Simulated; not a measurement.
Take GaAs in the zinc blende structure (space group F-43m, No. 216; a = 5.667 Å) as the base.

The other end (x = 1) is AlAs in the zinc blende structure (space group F-43m, No. 216): 22.88 Å³/atom, gap 1.82 eV.

All numbers come from Kohn–Sham DFT with the r2SCAN functional, run with PAW and 500 eV plane waves, no spin-orbit coupling.

Base values:

The gap character is direct at Γ and the valence-band top at Γ is 0.00, 0.00, 0.00 eV. The band gap is 0.96 eV.

One thing is altered: Al replaces 50.0 % of the Ga, ordered in a cell of 8 atoms (starting symmetry P-4m2) and fully relaxed.

Starting cell:

```yaml
crystal:
  lattice:
    - [0.00000, -2.83616, -2.83616]
    - [0.00000, -2.83616, 2.83616]
    - [-11.34466, 0.00000, 0.00000]
  atoms:
    - { symbol: As, position: [0.50000, 0.00000, 0.62500] }
    - { symbol: As, position: [0.00000, 0.50000, 0.37500] }
    - { symbol: As, position: [0.50000, 0.00000, 0.12500] }
    - { symbol: As, position: [0.00000, 0.50000, 0.87500] }
    - { symbol: Al, position: [0.00000, 0.00000, 0.00000] }
    - { symbol: Ga, position: [0.50000, 0.50000, 0.75000] }
    - { symbol: Ga, position: [0.00000, 0.00000, 0.50000] }
    - { symbol: Al, position: [0.50000, 0.50000, 0.25000] }
```

What does the calculation give for the gap character, valence-band top at Γ, deviation of the volume from the linear and band gap after the change?

The gap character (in this cell's own zone, which can be folded) remains direct at Γ; the valence-band top at Γ (three highest levels, from the VBM) becomes 0.00, 0.00, -0.01 eV (base: 0.00, 0.00, 0.00 eV); the deviation of the volume from the linear (Vegard-type) interpolation amounts to 0.0 %; the band gap rises by 0.67 eV to 1.63 eV.

Each cell is one ordered arrangement of few atoms, which overstates ordering effects compared with a random alloy. Stability against distortions was not tested. k-point labels follow each cell's own Brillouin zone.
